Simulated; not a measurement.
## One base run on Sc2Pb (Fd-3m, 6 atoms in the cell) and variants with one or two settings moved

```cif
data_Pb2Sc4
_chemical_formula_sum 'Sc4 Pb2'
_space_group_name_H-M_alt 'P 1'
_space_group_IT_number 1
_cell_length_a 6.10606
_cell_length_b 6.10606
_cell_length_c 6.10606
_cell_angle_alpha 60.000
_cell_angle_beta 60.000
_cell_angle_gamma 60.000
loop_
_space_group_symop_operation_xyz
  'x, y, z'
loop_
_atom_site_label
_atom_site_type_symbol
_atom_site_fract_x
_atom_site_fract_y
_atom_site_fract_z
_atom_site_occupancy
Sc1 Sc 0.12500 0.12500 0.12500 1
Sc2 Sc 0.62500 0.12500 0.12500 1
Sc3 Sc 0.12500 0.62500 0.12500 1
Sc4 Sc 0.12500 0.12500 0.62500 1
Pb1 Pb 0.75000 0.75000 0.75000 1
Pb2 Pb 0.50000 0.50000 0.50000 1
```

Base run A: PBE run with an electronic-structure code, self-consistent single point.

Its settings: kpoints.mp_grid.grid = 6 6 6; hamiltonian.xc = pbe; hamiltonian.pseudopotentials = {kind: paw} (the program's default PAW files); scf.occupations.method = gaussian; scf.occupations.width = 0.1 eV.

The starting cell was generated: these elements placed on a structure prototype, without a prior relaxation; it need not be a known phase or ordering of this composition. The program's pressure includes its estimate of the finite-basis (Pulay) stress.

ΔF is the free energy per atom less that of run A. A dash stands where there is no value to compare (another energy zero or no entropy term, no result, no spin, no clean gap, or a mesh too coarse for one). Total energies depend on the potentials, the functional and any Hubbard or dispersion term, so they are compared only between runs that share all of them.

These are the values that this program gave, and no reference.

Run A gave: pressure (GPa) -2.27; k-points 16.

Runs:
- B: hamiltonian.dispersion: default → d3bjatm [PBE-D3BJ-ATM]
- C: kpoints.mp_grid.grid: 6 6 6 → 7 7 7; scf.occupations.width: 0.1 eV → 0.3 eV
- D: kpoints.mp_grid.shift: default → 0.5 0.5 0.5
- E: scf.occupations.width: 0.1 eV → 0.15 eV
- F: kpoints.mp_grid.grid: 6 6 6 → 5 5 5
- G: scf.mixing.algorithm: default (the program chose MSR1) → broyden; scf.mixing.beta: default → 0.05
- H: scf.mixing.algorithm: default (the program chose MSR1) → broyden
- I: scf.mixing.preconditioner: default (the program chose Resta) → none

Q: What does run E change against A?

A: The free energy goes down by 3.5 meV/atom and the pressure moves little (-2.27 to -2.24 GPa).

Q: What does run B change against A?

A: The pressure goes from -2.27 to -4.35 GPa.

Q: What does run C change against A?

A: The free energy drops by 24.4 meV/atom and the pressure goes from -2.27 to -2.10 GPa.

```
run  ΔF (meV/atom)  pressure (GPa)  k-points
---  -------------  --------------  --------
A             0.00           -2.27        16
B                –           -4.35        16
C            -24.4           -2.10        20
D             0.77           -2.21        28
E             -3.5           -2.24        16
F            -0.80           -2.22        10
G             0.00           -2.27        16
H             0.00           -2.27        16
I             0.00           -2.27        16
```

Keys are those of the program.
